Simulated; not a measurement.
Si under load (space group I4_1/amd), r2SCAN with spin-orbit coupling, rigid bands. Condition of this run: biaxial stress xx = yy = -1 GPa (compression positive) (the target of the relaxation). Band gap 0.67 eV, N_c = 1.04e19 cm⁻³ and N_v = 7.83e18 cm⁻³ at 300 K, conductivity masses along z (a = (0.00, 2.74, 2.71) Å; b = (2.74, 0.00, 2.71) Å; c = (2.74, 2.74, 0.00) Å) of 0.784 mₑ (electrons) and 0.341 mₑ (holes). Take k_BT = 0.02585 eV.

Q: What thermal injection velocity √(2k_BT/πm) limits a ballistic channel along the direction named?

A: 6.08e6 cm/s for electrons and 9.21e6 cm/s for holes, a ratio of √(m_h/m_e) = 0.660, for dilute carriers.

Q: Find the intrinsic carrier density and the intrinsic Fermi level.

A: n_i = √(N_c N_v) exp(−E_g/2k_BT) = 9.02e18 × exp(−12.96) = 2.1e13 cm⁻³. The level lies (k_BT/2) ln(N_v/N_c) = -4 meV from mid-gap (positive towards the conduction band). Each 0.1 eV added to the gap lowers n_i by a factor of 6.9.

Q: What built-in voltage has an abrupt junction with N_A = 1e16 and N_D = 1e17 cm⁻³, all dopants ionised?

A: V_bi = E_g/e − (k_BT/e) ln(N_c N_v/(N_A N_D)) = 0.67 − 0.02585 × 11.31 = 0.38 V, for the computed gap.

Rigid bands with the computed gap; masses take one relaxation time for all states.
